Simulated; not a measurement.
Structure of beta Si3N4, C interstitial (periodic cell): The frame is taken from a snapshot of dynamics held at 700 K (mean kinetic temperature of the stretch 670 K), run with the CHGNet potential and a short-range wall. The name is that of the starting crystal, which the dynamics can distort; the cell is held at a set size, which can lie a per cent or two off the relaxed lattice, and any defect was built in by hand and is neutral. The stretch lasted under a few ps.

```
CELL_PARAMETERS angstrom
      7.60044     0.00000     0.00000
      0.00000    13.16434     0.00000
      0.00000     0.00000     8.70731
ATOMIC_POSITIONS crystal
  Si 0.31125 0.08745 0.24228
  Si 0.05508 0.21128 0.07809
  Si 0.71338 0.11451 0.23928
  Si 0.18098 0.41475 0.08910
  Si 0.80126 0.38811 0.06806
  Si 0.47209 0.29456 0.24762
  N  0.49688 0.17020 0.23782
  N  0.01065 0.33862 0.07500
  N  0.12369 0.16636 0.24310
  N  0.81820 0.16302 0.07629
  N  0.18686 0.48451 0.26214
  N  0.34961 0.32158 0.07731
  N  0.30682 0.01761 0.07926
  N  0.65986 0.36998 0.24531
  Si 0.82479 0.58372 0.24253
  Si 0.52681 0.70056 0.09755
  Si 0.19925 0.61340 0.24926
  Si 0.67711 0.90746 0.08541
  Si 0.28625 0.89079 0.07369
  Si 0.96846 0.80663 0.26218
  N  0.99639 0.67372 0.23947
  N  0.49853 0.83403 0.08322
  N  0.62707 0.65386 0.25690
  N  0.33293 0.64163 0.09076
  N  0.66535 0.98175 0.24683
  N  0.86901 0.83325 0.09287
  N  0.82032 0.51483 0.07268
  N  0.17218 0.86243 0.24685
  Si 0.31893 0.09688 0.57651
  Si 0.01877 0.20186 0.41235
  Si 0.70090 0.10645 0.58854
  Si 0.17348 0.40541 0.41662
  Si 0.77367 0.39140 0.41718
  Si 0.44141 0.29437 0.58247
  N  0.50323 0.16815 0.58258
  N  0.97070 0.32877 0.41165
  N  0.13684 0.16931 0.56132
  N  0.81784 0.14874 0.43038
  N  0.20554 0.47368 0.58011
  N  0.35014 0.32261 0.40936
  N  0.32010 0.01740 0.41546
  N  0.66955 0.35316 0.59222
  Si 0.85448 0.57836 0.58685
  Si 0.51587 0.70880 0.40728
  Si 0.22085 0.60218 0.57558
  Si 0.65885 0.91608 0.41794
  Si 0.28137 0.89153 0.41310
  Si 0.96845 0.79287 0.58548
  N  0.01584 0.66303 0.57303
  N  0.49024 0.83429 0.39905
  N  0.62183 0.69137 0.57611
  N  0.32269 0.64771 0.41546
  N  0.66497 0.97726 0.58935
  N  0.85246 0.84085 0.42820
  N  0.84564 0.51307 0.40347
  N  0.16865 0.85745 0.57988
  Si 0.31273 0.09254 0.91766
  Si 0.03330 0.19587 0.75321
  Si 0.70783 0.11616 0.92474
  Si 0.18412 0.41142 0.74480
  Si 0.78806 0.37990 0.74586
  Si 0.47584 0.29298 0.91367
  N  0.49897 0.16509 0.91370
  N  0.99913 0.32544 0.73344
  N  0.14722 0.17566 0.91322
  N  0.82704 0.13444 0.75605
  N  0.18710 0.47838 0.91643
  N  0.36173 0.32852 0.74662
  N  0.27990 0.01944 0.75909
  N  0.67781 0.34979 0.91556
  Si 0.82130 0.58924 0.91431
  Si 0.53356 0.70158 0.76129
  Si 0.21706 0.61088 0.91371
  Si 0.69157 0.90329 0.75409
  Si 0.28902 0.88632 0.74171
  Si 0.97488 0.79058 0.92530
  N  0.00963 0.66028 0.91553
  N  0.49766 0.84046 0.76943
  N  0.63787 0.66235 0.91496
  N  0.32520 0.63407 0.74508
  N  0.69692 0.98733 0.92395
  N  0.86789 0.82023 0.75577
  N  0.86101 0.50333 0.75584
  N  0.17907 0.85273 0.91466
  C  0.62890 0.59807 0.62339
```

Method: PBE, scalar-relativistic without spin-orbit coupling (plane waves to 420 eV, PAW). Sampling: a 2×2×2 Γ-centred mesh; Fermi-Dirac width 0.02 eV; no spin polarisation.

### Question
What static pressure (without the ions' kinetic part) does the frame have on this sampling and cutoff?

### Answer
10.36 GPa

### Question
Which atoms bear the largest forces, and how large is the r.m.s. force component?

### Answer
Si34 (5.13 eV/Å along [0.94, -0.04, -0.33]), Si43 (4.59 eV/Å along [0.01, -0.93, -0.37]), N37 (4.46 eV/Å along [0.19, -0.11, 0.98]), Si72 (4.26 eV/Å along [-0.86, 0.02, -0.50]), Si58 (4.16 eV/Å along [-0.47, 0.21, -0.86]), Si60 (4.03 eV/Å along [-0.43, -0.58, 0.69]), Si2 (3.97 eV/Å along [-0.97, 0.23, -0.08]), N51 (3.95 eV/Å along [-0.17, 0.95, -0.26]). The r.m.s. component is 1.42 eV/Å.
